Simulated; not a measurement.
System: CdO (model structure, started from the alpha GeTe type, Fm-3m, No. 225, 2 atoms in the cell). Method: PBE0 (plane waves, PAW).

Run with plane-wave cutoff 500 eV, 10×10×10 k mesh, Fermi–Dirac smearing 0.05 eV, scalar-relativistic PAW data made under PBE.

Cell (relaxed with r²SCAN):

```xyz
2
Lattice="1.6638 0.9606 2.7170 -1.6638 0.9606 2.7170 0.0000 -1.9212 2.7170" Properties=species:S:1:pos:R:3 pbc="T T T"
Cd     0.0000     0.0000     6.1133
O      0.0000     0.0000     2.0376
```

Task: What does this level give for the band gap?

Result: 
- band gap: 1.55 eV (on the SCF k mesh)

Note: exact exchange on metals is sensitive to the k mesh and can open a false gap.

Spin–orbit coupling is not included.

Static lattice: no zero-point or thermal effects.

The result took about 3.0 core-minutes (a rough figure).

A model structure was made by putting elements into a prototype or built by hand; here it ended with the formula and space group of a phase in our tables.
